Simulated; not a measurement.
**A worked fit of the energy of slabs against their depth, with one run withheld: the (110) slab of ZnS (cut from a parent of space group no. 216; 12 atoms in the cell)**

```yaml
crystal:
  lattice:
    - [5.43705, 0.00000, 0.00000]
    - [0.00000, 3.84457, 0.00000]
    - [0.00000, 0.00000, 23.61141]
  atoms:
    - { symbol: S, position: [0.25000, 0.25000, 0.29647] }
    - { symbol: S, position: [0.75000, 0.75000, 0.37788] }
    - { symbol: S, position: [0.25000, 0.25000, 0.45930] }
    - { symbol: S, position: [0.75000, 0.75000, 0.54071] }
    - { symbol: S, position: [0.25000, 0.25000, 0.62212] }
    - { symbol: S, position: [0.75000, 0.75000, 0.70353] }
    - { symbol: Zn, position: [0.00000, 0.25000, 0.37788] }
    - { symbol: Zn, position: [0.50000, 0.75000, 0.29647] }
    - { symbol: Zn, position: [0.00000, 0.25000, 0.54071] }
    - { symbol: Zn, position: [0.50000, 0.75000, 0.45930] }
    - { symbol: Zn, position: [0.00000, 0.25000, 0.70353] }
    - { symbol: Zn, position: [0.50000, 0.75000, 0.62212] }
```
(The smallest cell of the table.)

Level of theory: PBE (plane waves, PAW).

Base settings: basis.ecutwfc = 420 eV; kpoints.mp_grid.grid = 3 5 1; hamiltonian.xc = pbe; hamiltonian.pseudopotentials = {kind: paw} (the program's default PAW files); scf.occupations.method = fermi_dirac; scf.occupations.width = 0.02 eV.

The starting cell has typed, rounded lattice constants, without a prior relaxation at this level. The slab is cut from that crystal, and its faces are unrelaxed. Its lattice was rescaled by up to half a per cent. Spin polarisation is off, though cut faces can carry moments; a gap of a slab can lie between surface states. Forces in the cell shown exceed 1 eV/Å.

Deep slabs follow E = 2Aγ + N·e, so a straight line through E against N gives the surface energy without a separate bulk run; a round N·e is taken off to keep the numbers short. The area A is 20.903 Å².

| atoms N | E − N·(-2111.302 eV) (eV) |
|---|---|
| 12 | 1.2668 |
| 16 | ? |
| 20 | 0.7571 |
| 24 | 0.5006 |
| 32 | -0.0120 |

Fit the line to the 4 rows given and predict the withheld one.

Means: x̄ = 22.000, ȳ = 0.62812. Σ(x − x̄)(y − ȳ) = -13.30 and Σ(x − x̄)² = 208.0, so b = -0.06395 and a = ȳ − b·x̄ = 2.0350; γ = a/2A = 0.780 J/m² (unrelaxed) and e = -2111.3660 eV per atom. The largest residual of the fitted rows is 0.0011. At x = 16 the line gives 1.0118 eV. The run gave 1.0131 eV, a miss of 0.0013 eV. The table is a window of a longer ladder. The rows were chosen because the form fits them, the withheld one included, so this shows the method and is no test of the form.

Left out of this page: 2 runs of the series outside the window shown, repeating another row's setting, or not comparable.

Keys are those of the program.
